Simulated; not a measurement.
The reference is SnSe₂ in the CdI2 type structure (space group P-3m1, No. 164; a = 3.794 Å, c = 5.744 Å; layered, stacked along the Cartesian z axis).

The change: the layers are restacked (two layers a cell, second shifted by (a₁+a₂)/3, start P-3m1; shifts [u, v] are in units of the layer's in-plane vectors (at 120° in hexagonal layers), while a₁, a₂ are such vectors taken at 60°) and relaxed.

Levels (PAW): PBEsol-D3(BJ) (420 eV, no spin-orbit coupling); PBEsol+SOC (420 eV, with spin-orbit coupling).

The geometry is relaxed with PBEsol-D3(BJ).

- PBEsol-D3(BJ) gap character: indirect, K–Γ (57 % along) → L–M (50 % along)
- PBEsol-D3(BJ) band gap: 0.21 eV
- PBEsol-D3(BJ) smallest direct gap: 0.59 eV
- PBEsol-D3(BJ) width of the top valence band: 0.98 eV

Problem. Predict the gap character, band gap, smallest direct gap and width of the top valence band from PBEsol+SOC.

Solution. The gap character (in this cell's own zone, which can be folded) stays indirect, K–Γ (57 % along) → L–M (50 % along), with the valence-band top at k = (0.143, 0.143, 0) in the run's primitive reciprocal basis; the band gap grows by 0.01 eV (0.21 eV → 0.22 eV); the smallest direct gap decreases by 0.05 eV (0.59 eV → 0.54 eV); the width of the top valence band hardly moves (0.98 eV against 1.00 eV).

Single points use the geometry relaxed with PBEsol-D3(BJ). Differences between runs with and without spin-orbit coupling are approximate. Whether these cells are dynamically stable was not tested. The runs without spin-orbit coupling are not spin-polarised. The PBEsol+SOC single point includes no dispersion term. A zero or small gap of SnSe2 can be the functional's error rather than a property of the material.
